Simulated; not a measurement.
Starting structure for H on the (100) surface of germanium (p(2x2) alternately buckled dimers; a constructed slab, bottom: dihydride, held), one in a cell of 66 Å², started at the site 'bridge Ge-Ge (span 4.1 Å)'.

```yaml
crystal:
  lattice:
    - [8.14587, 0.00000, 0.00000]
    - [0.00000, 8.14587, 0.00000]
    - [0.00000, 0.00000, 30.50000]
  atoms:
    - { symbol: Ge, position: [0.25000, 0.00000, 0.34812] }
    - { symbol: Ge, position: [0.75000, 0.00000, 0.34812] }
    - { symbol: Ge, position: [0.25000, 0.50000, 0.34812] }
    - { symbol: Ge, position: [0.75000, 0.50000, 0.34812] }
    - { symbol: Ge, position: [0.25000, 0.25000, 0.39534] }
    - { symbol: Ge, position: [0.75000, 0.25000, 0.39534] }
    - { symbol: Ge, position: [0.25000, 0.75000, 0.39534] }
    - { symbol: Ge, position: [0.75000, 0.75000, 0.39534] }
    - { symbol: Ge, position: [0.99798, 0.25025, 0.44210] }
    - { symbol: Ge, position: [0.50202, 0.24975, 0.44210] }
    - { symbol: Ge, position: [0.99798, 0.74975, 0.44210] }
    - { symbol: Ge, position: [0.50202, 0.75025, 0.44210] }
    - { symbol: Ge, position: [0.99146, 0.00000, 0.48903] }
    - { symbol: Ge, position: [0.50156, 0.00000, 0.48925] }
    - { symbol: Ge, position: [0.99844, 0.50000, 0.48925] }
    - { symbol: Ge, position: [0.50854, 0.50000, 0.48903] }
    - { symbol: Ge, position: [0.24535, 0.00000, 0.53298] }
    - { symbol: Ge, position: [0.74599, 0.00000, 0.53930] }
    - { symbol: Ge, position: [0.25465, 0.50000, 0.53298] }
    - { symbol: Ge, position: [0.75401, 0.50000, 0.53930] }
    - { symbol: Ge, position: [0.25000, 0.25000, 0.57925] }
    - { symbol: Ge, position: [0.75000, 0.25000, 0.58772] }
    - { symbol: Ge, position: [0.25000, 0.75000, 0.57925] }
    - { symbol: Ge, position: [0.75000, 0.75000, 0.58772] }
    - { symbol: Ge, position: [0.01083, 0.23375, 0.63209] }
    - { symbol: Ge, position: [0.48917, 0.26625, 0.63209] }
    - { symbol: Ge, position: [0.01083, 0.76625, 0.63209] }
    - { symbol: Ge, position: [0.48917, 0.73375, 0.63209] }
    - { symbol: Ge, position: [0.07854, 0.00000, 0.68573] }
    - { symbol: Ge, position: [0.37519, 0.00000, 0.65713] }
    - { symbol: Ge, position: [0.12481, 0.50000, 0.65713] }
    - { symbol: Ge, position: [0.42146, 0.50000, 0.68573] }
    - { symbol: H, position: [0.39806, 0.00000, 0.31517] }
    - { symbol: H, position: [0.10194, 0.00000, 0.31517] }
    - { symbol: H, position: [0.89806, 0.00000, 0.31517] }
    - { symbol: H, position: [0.60194, 0.00000, 0.31517] }
    - { symbol: H, position: [0.39806, 0.50000, 0.31517] }
    - { symbol: H, position: [0.10194, 0.50000, 0.31517] }
    - { symbol: H, position: [0.89806, 0.50000, 0.31517] }
    - { symbol: H, position: [0.60194, 0.50000, 0.31517] }
    - { symbol: H, position: [0.10168, 0.25000, 0.71130] }
```

Computed with PBE (plane waves to 420 eV, PAW).

Slab: 41 atoms, 11.3 Å thick at the start with caps and adatoms under the adsorbate (thin: gaps and levels are the slab's own); k 3x3x1, smearing 0.01 eV, dipole-corrected; 24 atoms held, the rest relaxed; no symmetry held; spin-polarised, no spin-orbit, no U, no dispersion correction. Held atoms (counted from 1): 1, 2, 3, 4, 5, 6, 7, 8, 9, 10, 11, 12, 13, 14, 15, 16, 33, 34, 35, 36, 37, 38, 39, 40.

Q: Which atoms move most when this structure relaxes, how far, and what energy is gained?

A: the energy falls by 1.83 eV. The run ends with a moment of 0.0 μB a cell, a value that depends on the mesh. At the end it is bonded to Ge. In PBE this state lies 0.03 eV over the lowest of the starts that converged ('top Ge #2'). Moves over a fifth of the largest (Å, atoms counted from 1):

| atom | Δx | Δy | Δz |
|---|---|---|---|
| H41 | -0.50 | -2.04 | 0.24 |
| Ge29 | 0.19 | 0.00 | -0.46 |

Path of the relaxation:

```tsv
step	E − E_final (eV)	largest force component (eV/Å)
1	1.827	1.089
3	1.326	0.477
5	1.033	0.723
7	0.699	0.668
9	0.318	0.612
11	0.098	0.343
13	0.009	0.229
15	0.000	0.008
```
